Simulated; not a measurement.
# CO on the 1x1 (111) surface of fcc Pt, one in a 2x2 cell, started at the site 'hollow Pt-Pt-Pt over Pt at depth 4.6 Å'

All values below come from PBE with D3(BJ) dispersion (plane waves to 420 eV, PAW).

Model: 18-atom slab, 6.9 Å thick at the start under the adsorbate (thin: gaps and levels are the slab's own), 6x6x1 mesh, Fermi-Dirac 0.1 eV, dipole correction, 8 atoms held, the rest relaxed; start symmetry kept, larger cells not searched; no spin, no spin-orbit, no U. At the end it is bonded to 3 Pt. In D3-corrected PBE it is, or lies within 0.03 eV of, the lowest of the starts that converged.

```json
{
 "adsorption energy against CO(g)": "-1.95 eV",
 "work_function_of_the_top_face": "6.47 eV",
 "change_of_the_work_function": "0.82 eV",
 "change_of_the_step_from_the_bottom_to_the_top_vacuum_level_against_the_clean_slab": "0.83 eV",
 "energy_released_by_relaxation": "1.33 eV",
 "height of the binding atom over the mean of the host atoms within 0.3 Å of the top one": "1.357 Å",
 "nearest_host_atoms_of_the_binding_atom": "Pt at 2.11 Å, Pt at 2.11 Å, Pt at 2.11 Å",
 "largest_move_of_a_host_atom": "0.10 Å",
 "cost": "very roughly 6 core-minutes"
}
```

A negative adsorption energy means that the adsorbate is more stable on the surface than in its reference.
